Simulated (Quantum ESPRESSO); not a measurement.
## Quantum ESPRESSO run on Hf₆Al₁₆Co₇ (Fm-3m, 29 atoms in the cell): self-consistent single point

Computed with PBEsol, PSlibrary PAW (PBE) pseudopotentials (plane waves; Quantum ESPRESSO).

Input:

```fortran
&control
 calculation = 'scf'
 outdir = './work'
 pseudo_dir = './'
 verbosity = 'high'
 tprnfor = .true.
 tstress = .true.
/
&system
 ibrav = 2
 A = 11.9938200000
 nat = 29
 ntyp = 3
 ecutwfc = 55
 ecutrho = 330
 occupations = 'smearing'
 smearing = 'gauss'
 degauss = 0.0073499
 input_dft = 'pbesol'
/
&electrons
 conv_thr = 1.0d-10
 mixing_beta = 0.7
/
ATOMIC_SPECIES
Hf   178.4900  Hf.pbe-spn-kjpaw_psl.1.0.0.UPF
Al    26.9815  Al.pbe-n-kjpaw_psl.1.0.0.UPF
Co    58.9332  Co.pbe-n-kjpaw_psl.1.0.0.UPF
ATOMIC_POSITIONS crystal
Hf    0.6917900000    0.6917900000    0.3082100000
Hf    0.3082100000    0.3082100000    0.6917900000
Hf    0.3082100000    0.6917900000    0.6917900000
Hf    0.6917900000    0.3082100000    0.3082100000
Hf    0.6917900000    0.3082100000    0.6917900000
Hf    0.3082100000    0.6917900000    0.3082100000
Al    0.8815600000    0.8815600000    0.3553200000
Al    0.1184400000    0.1184400000    0.6446800000
Al    0.1184400000    0.6446800000    0.1184400000
Al    0.8815600000    0.3553200000    0.8815600000
Al    0.8815600000    0.8815600000    0.8815600000
Al    0.1184400000    0.1184400000    0.1184400000
Al    0.6446800000    0.1184400000    0.1184400000
Al    0.3553200000    0.8815600000    0.8815600000
Al    0.6646900000    0.6646900000    0.0059300000
Al    0.3353100000    0.3353100000    0.9940700000
Al    0.3353100000    0.9940700000    0.3353100000
Al    0.6646900000    0.0059300000    0.6646900000
Al    0.6646900000    0.6646900000    0.6646900000
Al    0.3353100000    0.3353100000    0.3353100000
Al    0.9940700000    0.3353100000    0.3353100000
Al    0.0059300000    0.6646900000    0.6646900000
Co    0.0000000000    0.0000000000    0.0000000000
Co    0.0000000000    0.0000000000    0.5000000000
Co    0.5000000000    0.5000000000    0.0000000000
Co    0.5000000000    0.0000000000    0.0000000000
Co    0.0000000000    0.5000000000    0.5000000000
Co    0.0000000000    0.5000000000    0.0000000000
Co    0.5000000000    0.0000000000    0.5000000000
K_POINTS automatic
3 3 3  0 0 0
```

The program printed (abridged):

```
     file Hf.pbe-spn-kjpaw_psl.1.0.0.UPF: wavefunction(s)  5P renormalized
     file Al.pbe-n-kjpaw_psl.1.0.0.UPF: wavefunction(s)  3S 3P renormalized
     file Co.pbe-n-kjpaw_psl.1.0.0.UPF: wavefunction(s)  4S 3D renormalized
     G-vector sticks info
     --------------------
     sticks:   dense  smooth     PW     G-vecs:    dense   smooth      PW
     Sum        5851    3889   1039               294717   160549   22219

     bravais-lattice index     =            2
     lattice parameter (alat)  =      22.6650  a.u.
     unit-cell volume          =    2910.7787 (a.u.)^3
     number of atoms/cell      =           29
     number of atomic types    =            3
     number of electrons       =       183.00
     number of Kohn-Sham states=          110
     kinetic-energy cutoff     =      55.0000  Ry
     charge density cutoff     =     330.0000  Ry
     scf convergence threshold =      1.0E-10
     mixing beta               =       0.7000
     number of iterations used =            8  plain     mixing
     Exchange-correlation= PBESOL
                           (   1   4  10   8   0   0   0)

     crystal axes: (cart. coord. in units of alat)
               a(1) = (  -0.500000   0.000000   0.500000 )
               a(2) = (   0.000000   0.500000   0.500000 )
               a(3) = (  -0.500000   0.500000   0.000000 )

     reciprocal axes: (cart. coord. in units 2 pi/alat)
               b(1) = ( -1.000000 -1.000000  1.000000 )
               b(2) = (  1.000000  1.000000  1.000000 )
               b(3) = ( -1.000000  1.000000 -1.000000 )

     ./Hf.pbe-spn-kjpaw_psl.1.0.0.UPF
     Pseudo is Projector augmented-wave + core cor, Zval = 12.0
     Shape of augmentation charge: PSQ
     Using radial grid of 1271 points,  6 beta functions with:
     Q(r) pseudized with 0 coefficients

     ./Al.pbe-n-kjpaw_psl.1.0.0.UPF
     Pseudo is Projector augmented-wave + core cor, Zval =  3.0
   [... lines left out ...]
         5        Hf     tau(   5) = (  0.6917900  0.3082100  0.6917900  )
         6        Hf     tau(   6) = (  0.3082100  0.6917900  0.3082100  )
   [... 18 lines left out ...]
        25        Co     tau(  25) = (  0.5000000  0.5000000  0.0000000  )
        26        Co     tau(  26) = (  0.5000000  0.0000000  0.0000000  )
        27        Co     tau(  27) = (  0.0000000  0.5000000  0.5000000  )
        28        Co     tau(  28) = (  0.0000000  0.5000000  0.0000000  )
        29        Co     tau(  29) = (  0.5000000  0.0000000  0.5000000  )

     number of k points=     4  Gaussian smearing, width (Ry)=  0.0073
                       cart. coord. in units 2pi/alat
        k(    1) = (   0.0000000   0.0000000   0.0000000), wk =   0.0740741
        k(    2) = (  -0.3333333   0.3333333  -0.3333333), wk =   0.5925926
        k(    3) = (   0.0000000   0.6666667   0.0000000), wk =   0.4444444
        k(    4) = (   0.6666667  -0.0000000   0.6666667), wk =   0.8888889

     Dense  grid:   294717 G-vectors     FFT dimensions: (  96,  96,  96)

     Smooth grid:   160549 G-vectors     FFT dimensions: (  75,  75,  75)

     Initial potential from superposition of free atoms

     starting charge     182.9512, renormalised to     183.0000
     Self-consistent Calculation

     iteration #  1     ecut=    55.00 Ry     beta= 0.70
     Davidson diagonalization with overlap

---- Real-time Memory Report at c_bands before calling an iterative solver
          1082 MiB given to the printing process from OS
           485 MiB allocation reported by mallinfo(arena+hblkhd)
------------------
     ethr =  1.00E-02,  avg # of iterations =  2.8

     total energy              =   -5850.48597349 Ry
     estimated scf accuracy    <      10.50563075 Ry

     iteration #  2     ecut=    55.00 Ry     beta= 0.70
     Davidson diagonalization with overlap

---- Real-time Memory Report at c_bands before calling an iterative solver
          1439 MiB given to the printing process from OS
           534 MiB allocation reported by mallinfo(arena+hblkhd)
------------------
     ethr =  5.74E-03,  avg # of iterations =  9.5

     total energy              =   -5839.38852769 Ry
     estimated scf accuracy    <     390.78691097 Ry

     iteration #  3     ecut=    55.00 Ry     beta= 0.70
   [... lines left out ...]
------------------
     ethr =  5.74E-03,  avg # of iterations =  9.2

     total energy              =   -5857.52828665 Ry
     estimated scf accuracy    <      16.92337654 Ry

   [... 15 blocks of this kind left out ...]

     iteration # 19     ecut=    55.00 Ry     beta= 0.70
     Davidson diagonalization with overlap

---- Real-time Memory Report at c_bands before calling an iterative solver
          1479 MiB given to the printing process from OS
           574 MiB allocation reported by mallinfo(arena+hblkhd)
------------------
     ethr =  1.70E-13,  avg # of iterations =  5.8

     total energy              =   -5858.68204727 Ry
     estimated scf accuracy    <          1.3E-10 Ry

     iteration # 20     ecut=    55.00 Ry     beta= 0.70
     Davidson diagonalization with overlap

---- Real-time Memory Report at c_bands before calling an iterative solver
          1479 MiB given to the printing process from OS
           574 MiB allocation reported by mallinfo(arena+hblkhd)
------------------
     ethr =  1.00E-13,  avg # of iterations =  2.0
     End of self-consistent calculation

          k = 0.0000 0.0000 0.0000 ( 19987 PWs)   bands (ev):

   -50.2021 -50.1879 -50.1879 -50.1879 -50.1809 -50.1809 -19.0727 -18.9756
   -18.9756 -18.9756 -18.9214 -18.9214 -18.9214 -18.8061 -18.8061 -18.8061
   -18.8044 -18.8044 -18.7606 -18.7606 -18.7606 -18.7306 -18.7306 -18.7306
     1.1620   2.9626   4.2518   4.2518   4.2518   4.2971   4.5534   4.5534
     4.5534   5.8167   5.8167   5.8167   5.8633   5.8633   6.4944   7.1105
     7.1105   7.1105   8.5364   8.5364   8.5364   8.8212   8.8212   8.8212
     8.9373   8.9373   9.0930   9.0930   9.0930   9.3028   9.3414   9.3414
     9.3414   9.5309   9.6834   9.6834   9.7586   9.7586   9.7586   9.8415
     9.8415   9.8437   9.8437   9.8437   9.8947  10.0301  10.0301  10.0301
    10.0866  10.0866  10.0866  10.1341  10.1341  10.2597  10.2597  10.2630
    10.2855  10.2855  10.2855  10.7290  10.7290  10.7290  11.2670  11.2670
    11.2670  11.2996  11.2996  11.2996  11.4727  12.6356  12.6356  12.6356
    12.6689  12.6689  12.7289  12.7289  12.7289  13.0276  13.1458  13.6041
    13.6042  13.6042  14.0334  14.0334  14.0334  14.2181

     occupation numbers
     1.0000   1.0000   1.0000   1.0000   1.0000   1.0000   1.0000   1.0000
     1.0000   1.0000   1.0000   1.0000   1.0000   1.0000   1.0000   1.0000
     1.0000   1.0000   1.0000   1.0000   1.0000   1.0000   1.0000   1.0000
     1.0000   1.0000   1.0000   1.0000   1.0000   1.0000   1.0000   1.0000
     1.0000   1.0000   1.0000   1.0000   1.0000   1.0000   1.0000   1.0000
     1.0000   1.0000   1.0000   1.0000   1.0000   1.0000   1.0000   1.0000
     1.0000   1.0000   1.0000   1.0000   1.0000   1.0000   1.0000   1.0000
     1.0000   1.0000   1.0000   1.0000   1.0000   1.0000   1.0000   1.0000
     1.0000   1.0000   1.0000   1.0000   1.0000   1.0000   1.0000   1.0000
     1.0000   1.0000   1.0000   1.0000   1.0000   1.0000   1.0000   1.0000
     1.0000   1.0000   1.0000   1.0000   1.0000   1.0000   0.9562   0.9562
     0.9562   0.8939   0.8939   0.8939   0.1150   0.0000   0.0000   0.0000
     0.0000   0.0000   0.0000   0.0000   0.0000   0.0000   0.0000   0.0000
   [... lines left out ...]
     the Fermi energy is    11.3878 ev
!    total energy              =   -5858.68204727 Ry
   [... lines left out ...]

     convergence has been achieved in  20 iterations

     Forces acting on atoms (cartesian axes, Ry/au):

     atom    1 type  1   force =     0.00000000    0.00000000   -0.00000173
     atom    2 type  1   force =     0.00000000    0.00000000    0.00000173
     atom    3 type  1   force =     0.00000000   -0.00000173    0.00000000
     atom    4 type  1   force =     0.00000000    0.00000173    0.00000000
     atom    5 type  1   force =     0.00000173   -0.00000000    0.00000000
     atom    6 type  1   force =    -0.00000173    0.00000000   -0.00000000
   [... 18 lines left out ...]
     atom   25 type  3   force =     0.00000000    0.00000000   -0.00000000
     atom   26 type  3   force =    -0.00000000    0.00000000   -0.00000000
     atom   27 type  3   force =     0.00000000   -0.00000000    0.00000000
     atom   28 type  3   force =     0.00000000    0.00000000    0.00000000
     atom   29 type  3   force =    -0.00000000   -0.00000000    0.00000000

     Total force =     0.011306     Total SCF correction =     0.000004

          total   stress  (Ry/bohr**3)                   (kbar)     P=      -45.95
  -0.00031237   0.00000000   0.00000000          -45.95        0.00        0.00
   0.00000000  -0.00031237  -0.00000000            0.00      -45.95       -0.00
   0.00000000  -0.00000000  -0.00031237            0.00       -0.00      -45.95

   JOB DONE.
```

The run converged in 20 iterations.

The starting cell comes from a database of computed structures (which also holds hypothetical and non-ambient phases and stackings), without a prior relaxation at this level. Spin polarisation is off. With a pressure of about -5 GPa the cell is away from its equilibrium volume at this level.

Cost on one core of a shared machine: roughly 20 min.
